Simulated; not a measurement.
Abridged unnamed-code output:

```
Pseudopotential: Zn, paw, valence charge 12
Pseudopotential: S, paw, valence charge 6
Crystal: 8 atoms, lattice volume = 148.018 Å³
Basis set: ecut = 420 eV, 2905 PW (Γ), exchange–correlation on 90×90×54 points (8 copies of the dense FFT grid, shifted against one another)
Bands: 44, of which v1, the nominal top of the filled ones, is band 36 counted from 1 (35 counted from 0)
Symmetry: 16 space group operations
k-points: 24 of 96
Functional: x = pbe(κ = 0.804, μ = 0.2195149727645171), c = pbe(β = 0.06672455060314922), warm-up for x = pbe(κ = 0.804, μ = 0.2195149727645171) + 0.25 (exact …
SCF iter   1: F=—  HF=-16889.915147 eV  |F-HF|=—  |Δ(HF+E_count)|=         —  Δρ=1.34e-3  dr2=2.30e-3  ethr=1.77e-3  ⟨swp⟩=14.4  Hψ=5561  notcnv=3
SCF iter   2: F=—  HF=-16889.914501 eV  |F-HF|=—  |Δ(HF+E_count)|=   6.46e-4  Δρ=1.40e-3  dr2=1.60e-3  ethr=3.20e-6  ⟨swp⟩=7.0  Hψ=4359  notcnv=0  defer=46
SCF 1 stopped early in 3 iterations: F = -16889.914304 eV  dr2 = 8.74e-5
Crystal: 8 atoms, lattice volume = 148.018 Å³
Functional: x = pbe(κ = 0.804, μ = 0.2195149727645171) + 0.25 (exact − pbe) at short range (hse, ω = 0.20786987370883472 Å⁻¹), c = pbe(β = 0.06672455060314922); HSE06 as pw.x's `hse` composes it (authors' and Libxc's form: `xc: wpbeh`)
SCF iter   1: F=—  HF=-16892.765953 eV  |F-HF|=—  |Δ(HF+E_count)|=         —  Δρ=2.27e-2  dr2=4.07e-1  ethr=1.21e-6  ⟨swp⟩=9.4  Hψ=6277  notcnv=0
SCF iter   2: F=—  HF=-16892.654891 eV  |F-HF|=—  |Δ(HF+E_count)|=   1.11e-1  Δρ=3.98e-3  dr2=2.84e-2  ethr=1.21e-6  ⟨swp⟩=6.0  Hψ=5144  notcnv=0
SCF 2 stopped early in 8 iterations: F = -16892.665417 eV  dr2 = 3.64e-6
Crystal: 8 atoms, lattice volume = 148.018 Å³
SCF iter   1: F=—  HF=-16892.662972 eV  |F-HF|=—  |Δ(HF+E_count)|=         —  Δρ=1.11e-4  dr2=1.26e-5  ethr=1.25e-6  ⟨swp⟩=5.6  Hψ=2401  notcnv=0
SCF iter   2: F=—  HF=-16892.662986 eV  |F-HF|=—  |Δ(HF+E_count)|=   1.39e-5  Δρ=3.16e-5  dr2=1.17e-6  ethr=1.26e-8  ⟨swp⟩=4.1  Hψ=3044  notcnv=0
SCF 3 converged in 3 iterations: F = -16892.662987 eV  dr2 = 7.30e-8
Free energy (F): -16892.662976 eV
Internal energy: -16892.662976 eV  (E = F + TS)
E sigma→0 (E₀):  -16892.662976 eV
Fermi energy:    7.931202 eV
```

Problem. What was computed, and what are the main results?

Solution. ZnS, 8 atoms in the cell, with unnamed-code HSE06, spin-orbit coupling left out. The last SCF converged to F = -16892.662976 eV, or -2111.5829 eV per atom. The total energy compares only with runs of the same code, potentials and settings.

Single points use the geometry relaxed with PBEsol. Load acts through the strain it causes; cell and atoms are relaxed under it. Stability against distortions was not tested. No other phases were tried under pressure. The cell was made from ZnS (space group P4_2/mnm, No. 136; a hypothetical phase, not in the database extracts checked) by this change: pressure 7.5 GPa.
